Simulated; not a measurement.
**Formation energy of ScPd (CsCl type, Pm-3m) from the elements: levels of theory**

Subject: the formation energy of ScPd (CsCl type, Pm-3m) from the elements. Reaction: Sc (hcp) + Pd (fcc) → ScPd (CsCl type). The sign is products less reactants. The value is per atom of the solid.

ScPd (CsCl type, Pm-3m), 2 atoms in the cell. Conventional cell: a = 3.3150 Å, b = 3.3150 Å, c = 3.3150 Å, α = 90.00°, β = 90.00°, γ = 90.00°.

Setting: static, neutral cells (PAW) whose structures rest at the PBE level. The program runs with its default PAW set. Other levels take these structures, unless marked own geometry. The lattices are those relaxed with PBE, so at other levels the solids can be strained, which adds to the spread. A dispersion term (D3(BJ), or D4 for r2SCAN) was computed beside these levels and is taken off wherever the name lacks it.

| Functional | value (eV/atom) |
|---|---|
| PBE | -0.89 |
| PBE+D3(BJ) | -0.91 |
| LDA | -0.93 |
| PBEsol | -0.90 |
| RPBE | … |
| r2SCAN+D4 | -0.94 |
| r2SCAN (own geometry) | -0.93 |

### Question
Some entries are withheld; supply them.

### Answer

- RPBE, value (eV/atom): -0.88

The levels shown span 0.06 eV/atom, from r2SCAN+D4 (-0.94) to RPBE (-0.88).

Rough cost of one single point on Sc (hcp), against PBEsol's on the same shared machine and with each level's own mesh and cutoff: r2SCAN within a factor of 2.
